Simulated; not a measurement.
```
CELL_PARAMETERS angstrom
      4.70838     0.00000     0.00000
      0.00000     4.70838     0.00000
      2.35419    -2.35419     3.23141
ATOMIC_POSITIONS crystal
  Na 0.00000 0.00000 0.00000
  I  0.50000 0.50000 0.00000
```

No spin polarisation.

The values are results of PBE (PAW; 420 eV plane waves; without spin-orbit coupling), not measurements. Settings: 9×9×9 k-points, 0.05 eV Fermi–Dirac smearing.

Q: Estimate the space group.

A: I4/mmm (No. 139).

Q: Estimate the electron mass.

A: 0.28 mₑ (at Γ).

Spin-orbit coupling, missing from the scalar runs, can matter with I. The levels and masses belong to the bands next to the band gap. The cells carry an imposed strain or load. Masses are band curvatures over ±0.01 Å⁻¹ around the edge. Whether these cells are dynamically stable was not tested. The cell was made from NaI in the rock salt structure (space group Fm-3m, No. 225) by this change: biaxial strain +2.00 %, plane normal [001], relaxed out of plane.
